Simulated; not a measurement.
Base system: AgCl in the rock salt structure (space group Fm-3m, No. 225).

```
CELL_PARAMETERS angstrom
      0.00000     2.80575     2.80575
      2.80575     0.00000     2.80575
      2.80575     2.80575     0.00000
ATOMIC_POSITIONS crystal
  Ag 0.00000 0.00000 0.00000
  Cl 0.50000 0.50000 0.50000
```

Cartesian axes are those of the cell as printed.

The values are results of an electronic-structure code, PBE, PAW, cutoff 420 eV, scalar-relativistic without spin-orbit coupling, not measurements.

Strains are applied to the cell and any free atomic positions relax; under biaxial strain the out-of-plane vector relaxes too.

One change was made to it. Results:

The energy is nearly the same; the smallest direct gap increases by 0.013 eV (2.88 eV → 2.90 eV); the volume per atom shrinks by 0.065 Å³, from 22.09 Å³ to 22.02 Å³; the electron mass is still 0.27 mₑ (at Γ).

Name the change that was made.
A) biaxial strain −0.50 %, plane normal [001], relaxed out of plane
B) biaxial strain +1.50 %, plane normal [001], relaxed out of plane
C) biaxial strain −2.50 %, plane normal [001], relaxed out of plane
D) biaxial strain −1.50 %, plane normal [001], relaxed out of plane

A, biaxial strain −0.50 %, plane normal [001], relaxed out of plane. For comparison, the electron mass in the other runs: biaxial strain −2.50 %, plane normal [001], relaxed out of plane gives 0.30 mₑ out of plane, 0.26 mₑ in plane (at Γ); biaxial strain −1.50 %, plane normal [001], relaxed out of plane gives 0.29 mₑ out of plane, 0.26 mₑ in plane (at Γ); biaxial strain +1.50 %, plane normal [001], relaxed out of plane gives 0.26 mₑ out of plane, 0.28 mₑ in plane (at Γ).

Masses are band curvatures over ±0.01 Å⁻¹ around the edge. No phonon test of stability was made.
